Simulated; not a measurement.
# TlBr: response to strain

The reference is TlBr in the CsCl type structure (space group Pm-3m, No. 221).

```yaml
crystal:
  lattice:
    - [3.91453, 0.00000, 0.00000]
    - [0.00000, 3.91453, 0.00000]
    - [0.00000, 0.00000, 3.91453]
  atoms:
    - { symbol: Tl, position: [0.00000, 0.00000, 0.00000] }
    - { symbol: Br, position: [0.50000, 0.50000, 0.50000] }
```

Cartesian axes are those of the cell as printed.

Strains are applied to the cell and any free atomic positions relax.

Method: PBEsol, PAW, 420 eV (no spin-orbit coupling).

Notes on the quantities. pressure: mean of the normal stresses, compression positive.

| variant | band gap | shortest interatomic distance | pressure |
|---|---|---|---|
| base | 1.59 eV | 6.406 bohr | 0.00 GPa |
| tensor shear ε_xy = +0.29 % | 1.59 eV | 6.394 bohr | 0.00 GPa |
| tensor shear ε_xy = +2.00 % | 1.57 eV | 6.321 bohr | 0.06 GPa |
| tensor shear ε_xy = +0.57 % | 1.59 eV | 6.382 bohr | 0.00 GPa |
| tensor shear ε_xy = +1.71 % | 1.57 eV | 6.334 bohr | 0.04 GPa |
| tensor shear ε_xy = +1.43 % | 1.58 eV | 6.345 bohr | 0.03 GPa |
| tensor shear ε_xy = +0.86 % | 1.58 eV | 6.370 bohr | 0.01 GPa |
| tensor shear ε_xy = +1.14 % | 1.58 eV | 6.358 bohr | 0.02 GPa |

Spin-orbit coupling, missing from the scalar runs, can matter with Tl. Stability against distortions was not tested.
